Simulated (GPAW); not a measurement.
GPAW 25.7.0, DFT, PBE, plane waves, PAW datasets of gpaw-data 1.0.1: diamond-structure Ge, atoms displaced (Ge8), 8 atoms. Basis and mesh were picked for this test and aren't claimed converged.

```yaml
cell: 8.00, 8.00, 4.00 Å; 60, 60, 60°
distance_to_the_nearest_atom: 2.36 to 2.44 Å
task: scf
mode.name: pw
mode.ecut: 350 eV
xc: PBE
k mesh: 6×6×6
kpts.gamma: true
occupations.name: fermi-dirac
occupations.width: 0.02 eV
maxiter: 150
parallel.kpt: 32
parallel.band: 1
parallel.domain: 1
parallel.sl_auto: false
parallel.augment_grids: true
eigensolver.name: dav (default)
eigensolver.niter: 2 (default)
mixer.backend: pulay (default)
mixer.method: separate (default)
mixer.beta: 0.05 (default)
mixer.nmaxold: 5 (default)
mixer.weight: 50 (default)
k-points after symmetry (base settings): 112
bands (base settings): 24
electrons (base settings): 32
plane waves (base settings): 2712
coarse grid (base settings): 35*35*18
symmetry operations (base settings): 1
```

Hardware: AMD EPYC (Zen 5), 96 cores on 1 socket, no SMT, 12 L3 cache groups.

Times are wall-clock medians of two to five runs, from launch to exit, with nothing else on the machine. Processes are pinned to neighbouring cores unless said otherwise. Build: conda-forge: Open MPI, OpenMP, OpenBLAS, FFTW, ScaLAPACK, ELPA. Other compilers and libraries give other times. Scratch files lie in a memory file system.

First run (32 ranks, convergence.density = 1e-05, h = not set, convergence.eigenstates = 4e-08 (default), convergence.energy = 0.0005 (default), convergence.forces = not set):

```
Timing:                              incl.     excl.
-----------------------------------------------------------
Forces:                              0.102     0.102   1.7%
Hamiltonian:                         0.033     0.000   0.0%
 Atomic:                             0.012     0.012   0.2%
  XC Correction:                     0.000     0.000   0.0%
 Calculate atomic Hamiltonians:      0.013     0.013   0.2%
 Communicate:                        0.000     0.000   0.0%
 Initialize Hamiltonian:             0.000     0.000   0.0%
 Poisson:                            0.000     0.000   0.0%
 XC 3D grid:                         0.007     0.007   0.1%
LCAO initialization:                 0.263     0.003   0.0%
 LCAO eigensolver:                   0.085     0.000   0.0%
  Calculate projections:             0.000     0.000   0.0%
  DenseAtomicCorrection:             0.000     0.000   0.0%
  Distribute overlap matrix:         0.000     0.000   0.0%
  Orbital Layouts:                   0.001     0.001   0.0%
  Potential matrix:                  0.083     0.083   1.4%
  Sum over cells:                    0.001     0.001   0.0%
 LCAO to grid:                       0.133     0.133   2.3%
 Set positions (LCAO WFS):           0.043     0.008   0.1%
  Basic WFS set positions:           0.000     0.000   0.0%
  Basis functions set positions:     0.000     0.000   0.0%
  P tci:                             0.014     0.014   0.2%
  ST tci:                            0.016     0.016   0.3%
  mktci:                             0.006     0.006   0.1%
PWDescriptor:                        0.064     0.064   1.1%
SCF-cycle:                           4.906     0.963  16.4%
 Davidson:                           2.606     0.565   9.6%
  Apply H:                           0.420     0.412   7.0%
   HMM T:                            0.008     0.008   0.1%
  Subspace diag:                     0.499     0.004   0.1%
   calc_h_matrix:                    0.448     0.027   0.5%
    Apply H:                         0.421     0.411   7.0%
     HMM T:                          0.010     0.010   0.2%
   diagonalize:                      0.012     0.012   0.2%
   rotate_psi:                       0.035     0.035   0.6%
  calc. matrices:                    1.014     0.163   2.8%
   Apply H:                          0.851     0.830  14.1%
    HMM T:                           0.020     0.020   0.3%
  diagonalize:                       0.054     0.054   0.9%
  rotate_psi:                        0.056     0.056   0.9%
 Density:                            0.616     0.000   0.0%
  Atomic density matrices:           0.012     0.012   0.2%
  Mix:                               0.331     0.331   5.6%
  Multipole moments:                 0.002     0.002   0.0%
  Pseudo density:                    0.273     0.272   4.6%
   Symmetrize density:               0.000     0.000   0.0%
 Hamiltonian:                        0.715     0.008   0.1%
  Atomic:                            0.268     0.268   4.6%
   XC Correction:                    0.000     0.000   0.0%
  Calculate atomic Hamiltonians:     0.288     0.288   4.9%
  Communicate:                       0.001     0.001   0.0%
  Poisson:                           0.006     0.006   0.1%
  XC 3D grid:                        0.144     0.144   2.4%
 Orthonormalize:                     0.006     0.000   0.0%
  calc_s_matrix:                     0.001     0.001   0.0%
  inverse-cholesky:                  0.000     0.000   0.0%
  projections:                       0.004     0.004   0.1%
  rotate_psi_s:                      0.001     0.001   0.0%
Set symmetry:                        0.002     0.002   0.0%
Other:                               0.516     0.516   8.8%
-----------------------------------------------------------
Total:                                         5.887 100.0%
```

Second run:

```
Timing:                              incl.     excl.
-----------------------------------------------------------
Forces:                              0.308     0.308   2.0%
Hamiltonian:                         0.090     0.001   0.0%
 Atomic:                             0.015     0.015   0.1%
  XC Correction:                     0.000     0.000   0.0%
 Calculate atomic Hamiltonians:      0.047     0.047   0.3%
 Communicate:                        0.000     0.000   0.0%
 Initialize Hamiltonian:             0.000     0.000   0.0%
 Poisson:                            0.001     0.001   0.0%
 XC 3D grid:                         0.025     0.025   0.2%
LCAO initialization:                 0.799     0.003   0.0%
 LCAO eigensolver:                   0.263     0.000   0.0%
  Calculate projections:             0.000     0.000   0.0%
  DenseAtomicCorrection:             0.000     0.000   0.0%
  Distribute overlap matrix:         0.000     0.000   0.0%
  Orbital Layouts:                   0.001     0.001   0.0%
  Potential matrix:                  0.261     0.261   1.7%
  Sum over cells:                    0.001     0.001   0.0%
 LCAO to grid:                       0.490     0.490   3.2%
 Set positions (LCAO WFS):           0.043     0.008   0.1%
  Basic WFS set positions:           0.000     0.000   0.0%
  Basis functions set positions:     0.000     0.000   0.0%
  P tci:                             0.014     0.014   0.1%
  ST tci:                            0.016     0.016   0.1%
  mktci:                             0.006     0.006   0.0%
PWDescriptor:                        0.122     0.122   0.8%
SCF-cycle:                          12.959     2.297  15.2%
 Davidson:                           6.572     0.581   3.8%
  Apply H:                           1.402     1.390   9.2%
   HMM T:                            0.011     0.011   0.1%
  Subspace diag:                     1.490     0.004   0.0%
   calc_h_matrix:                    1.436     0.030   0.2%
    Apply H:                         1.406     1.395   9.2%
     HMM T:                          0.012     0.012   0.1%
   diagonalize:                      0.013     0.013   0.1%
   rotate_psi:                       0.036     0.036   0.2%
  calc. matrices:                    2.985     0.171   1.1%
   Apply H:                          2.814     2.789  18.4%
    HMM T:                           0.025     0.025   0.2%
  diagonalize:                       0.056     0.056   0.4%
  rotate_psi:                        0.057     0.057   0.4%
 Density:                            2.252     0.000   0.0%
  Atomic density matrices:           0.013     0.013   0.1%
  Mix:                               1.315     1.315   8.7%
  Multipole moments:                 0.002     0.002   0.0%
  Pseudo density:                    0.922     0.922   6.1%
   Symmetrize density:               0.000     0.000   0.0%
 Hamiltonian:                        1.832     0.019   0.1%
  Atomic:                            0.297     0.297   2.0%
   XC Correction:                    0.000     0.000   0.0%
  Calculate atomic Hamiltonians:     1.057     1.057   7.0%
  Communicate:                       0.001     0.001   0.0%
  Poisson:                           0.021     0.021   0.1%
  XC 3D grid:                        0.437     0.437   2.9%
 Orthonormalize:                     0.005     0.000   0.0%
  calc_s_matrix:                     0.001     0.001   0.0%
  inverse-cholesky:                  0.000     0.000   0.0%
  projections:                       0.004     0.004   0.0%
  rotate_psi_s:                      0.001     0.001   0.0%
Set symmetry:                        0.002     0.002   0.0%
Other:                               0.883     0.883   5.8%
-----------------------------------------------------------
Total:                                        15.162 100.0%
```

**Question.** Both blocks come from the same system on the same machine. Which change was made from the first run to the second?
A. convergence.density = 0.001, convergence.forces = 0.001
B. convergence.eigenstates = 1e-06
C. convergence.energy = 1e-06
D. h = 0.15 Å

**Answer.** D, h = 0.15 Å. The largest move is in the band solver (Davidson, Orthonormalize): 2.6 s to 6.6 s. The other changes gave 7.1 s (convergence.eigenstates = 1e-06), 7.1 s (convergence.energy = 1e-06), 7.7 s (convergence.density = 0.001, convergence.forces = 0.001), against 16 s here and 7.1 s at first.
